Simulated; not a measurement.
The structure below was relaxed with DFT with r2SCAN, PAW potentials and a 500 eV plane-wave cutoff, without spin-orbit coupling, earlier PAW set, at pressure 3 GPa.

Space group Pa-3 (No. 205); a = 5.371 Å, b = 5.371 Å, c = 5.371 Å, α = 90.00°, β = 90.00°, γ = 90.00°

```json
[
 {"atom": "Fe", "site": "4a", "symmetry": ".-3.", "x": "0.0000", "y": "0.0000", "z": "0.0000"},
 {"atom": "S", "site": "8c", "symmetry": ".3.", "x": "0.3847", "y": "0.3847", "z": "0.3847"}
]
```

Problem. Write out a cell with all atoms.

Solution. 
```
FeS2
1.0
    5.37080     0.00000     0.00000
    0.00000     5.37080     0.00000
    0.00000     0.00000     5.37080
Fe S
4 8
Direct
  0.00000   0.00000   0.00000
  0.50000   0.50000   0.00000
  0.00000   0.50000   0.50000
  0.50000   0.00000   0.50000
  0.38472   0.38472   0.38472
  0.88472   0.11528   0.61528
  0.61528   0.88472   0.11528
  0.11528   0.61528   0.88472
  0.61528   0.61528   0.61528
  0.11528   0.88472   0.38472
  0.38472   0.11528   0.88472
  0.88472   0.38472   0.11528
```
This is the conventional cell.

Load acts through the strain it causes; cell and atoms are relaxed under it. Whether these cells are dynamically stable was not tested. The final runs are not spin-polarised. The cell was made from FeS$_{2}$ (space group Pa-3, No. 205; non-magnetic) by this change: pressure 3 GPa.
